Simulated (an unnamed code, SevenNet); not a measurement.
## How the c axis length of Ti5Si3 (P6₃/mcm, No. 193) moves with the method

No measured value is used here.

```
level (code)              value (Å)
------------------------  ---------
SevenNet-l3i5 (SevenNet)      5.134
LDA (unnamed code)                  5.019
PBE (unnamed code)                  5.131
PBEsol (unnamed code)               5.069
PBE-D3(BJ) (unnamed code)               …
PBE-D4 (unnamed code)                   …
r²SCAN (unnamed code)                   …
r²SCAN-D4 (unnamed code)            5.096
r²SCAN+rVV10 (unnamed code)         5.097
```

Question: Fill in the missing entries.

Answer: 
- PBE-D3(BJ) (unnamed code), value (Å): 5.042
- PBE-D4 (unnamed code), value (Å): 5.086
- r²SCAN (unnamed code), value (Å): 5.110

The unnamed code's density-functional and Hartree–Fock values are scalar-relativistic unless marked +SOC, with PAW data made under PBE.

Machine-learned potentials (SevenNet-l3i5) are trained on DFT data, which may include these solids.
